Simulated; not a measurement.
Unnamed-code run on IrRh₃ (I4mm, 4 atoms in the cell): self-consistent single point.

Method of the run: LDA (PW92), default PAW files made with PBE (plane waves; the unnamed code).

The change in words: lattice scaled by 0.98; basis.ecutwfc: 420 eV → 190 eV. Reference geometry:
```
CELL_PARAMETERS angstrom
     -1.91250     1.91250     3.83094
      1.91250    -1.91250     3.83094
      1.91250     1.91250    -3.83094
ATOMIC_POSITIONS crystal
  Ir 0.00653 0.00653 0.00000
  Rh 0.75000 0.25000 0.50000
  Rh 0.25000 0.75000 0.50000
  Rh 0.50000 0.50000 0.00000
```

Reference input (self-consistent single point, DFT, LDA (PW92), plane waves, default PAW files made with PBE): basis.ecutwfc = 420 eV; kpoints.mp_grid.grid = 8 8 8; hamiltonian.xc = lda; hamiltonian.pseudopotentials = {kind: paw} (the program's default PAW files); scf.occupations.method = fermi_dirac; scf.occupations.width = 0.1 eV. This run's input differs from it in these lines:

Unnamed-code input:
```diff
@@ -2,5 +2,5 @@
   lattice:
-    - [-1.912500, 1.912500, 3.830943]
-    - [1.912500, -1.912500, 3.830943]
-    - [1.912500, 1.912500, -3.830943]
+    - [-1.874250, 1.874250, 3.754324]
+    - [1.874250, -1.874250, 3.754324]
+    - [1.874250, 1.874250, -3.754324]
   atoms:
@@ -11,3 +11,3 @@
 basis:
-  ecutwfc: 420.0
+  ecutwfc: 190.0
 kpoints:
```

Output, abridged:

```
SCF iter   1: F=—  HF=-30447.327483 eV  |F-HF|=—  |Δ(HF+E_count)|=         —  Δρ=2.39e-1  dr2=1.63e1  ethr=1.77e-3  ⟨swp⟩=5.1  Hψ=7426  notcnv=0
all-band conjugate gradients solve this SCF's bands
preconditioner: auto → Kerker (q_TF=auto, 2.846 Å⁻¹)
SCF iter   2: F=—  HF=-30441.814587 eV  |F-HF|=—  |Δ(HF+E_count)|=    5.51e0  Δρ=1.22e-1  dr2=3.86e0  ethr=1.77e-3  ⟨swp⟩=2.0  Hψ=5310  notcnv=0
   [... lines left out ...]
SCF iter   5: F=—  HF=-30440.032737 eV  |F-HF|=—  |Δ(HF+E_count)|=   2.93e-4  Δρ=3.59e-4  dr2=6.03e-5  ethr=1.65e-6  ⟨swp⟩=1.1  Hψ=2429  notcnv=0
SCF iter   6: F=—  HF=-30440.032738 eV  |F-HF|=—  |Δ(HF+E_count)|=   5.77e-7  Δρ=8.89e-5  dr2=4.73e-6  ethr=8.87e-8  ⟨swp⟩=1.1  Hψ=2423  notcnv=0
SCF iter   7: F=—  HF=-30440.032737 eV  |F-HF|=—  |Δ(HF+E_count)|=   4.51e-7  Δρ=1.77e-5  dr2=1.48e-7  ethr=6.96e-9  ⟨swp⟩=1.0  Hψ=2420  notcnv=0
SCF iter   8: F=-30440.032737 eV  HF=-30440.032737 eV  |F-HF|=3.39e-9  |Δ(HF+E_count)|=   2.70e-8  Δρ=6.35e-6  dr2=7.61e-9  ethr=1.47e-10  ⟨swp⟩=3.6  Hψ=6474  notcnv=0
SCF 1 converged in 8 iterations: F = -30440.032737 eV  dr2 = 7.61e-9
Free energy (F): -30440.032737 eV
Internal energy: -30439.839657 eV  (E = F + TS)
E sigma→0 (E₀):  -30439.936197 eV
Entropy (-TS):   -0.193080 eV (-48.270 meV/atom)
Fermi energy:    24.025789 eV
--- Forces (eV/Å), atoms counted from 1 ---
  atom   1  Ir    -0.00000000     0.00000000     0.53686347
  atom   2  Rh    -0.00000000     0.00000000    -0.41256362
  atom   3  Rh     0.00000000     0.00000000    -0.41256362
  atom   4  Rh     0.00000000     0.00000000     0.28825433
--- Stress (GPa, compression-positive) ---
      -61.129495       0.000000      -0.000000
        0.000000     -61.129495       0.000000
       -0.000000       0.000000     -53.158081
  P = ⅓ Tr σ = -58.4724 GPa (-584.724 kbar)
  The stress holds the Pulay correction. Without it, at fixed plane waves, as pw.x and ABINIT print it: P = -776.8196 GPa
```

The run converged in 8 iterations. Against the reference run the free energy rises by 14.8 eV/atom, the pressure goes from -13.76 to -58.47 GPa and the largest force, on Ir, goes from 0.547 to 0.537 eV/Å but reverses its direction.

The starting cell comes from a database of computed structures (which also holds hypothetical and non-ambient phases and stackings), without a prior relaxation at this level. Its lattice was rescaled by up to half a per cent. One atom was moved a little off its site on purpose. For this run, on top of that: lattice scaled by 0.98. Spin polarisation is off. The unnamed code's pressure includes its estimate of the finite-basis (Pulay) stress. Without the estimate this run gives -776.82 GPa. The cutoff of 190 eV is far too low for these files, so the large changes in energy, pressure and forces are artefacts of the small basis, not effects of the compression: a smaller cell should raise the pressure, not lower it.
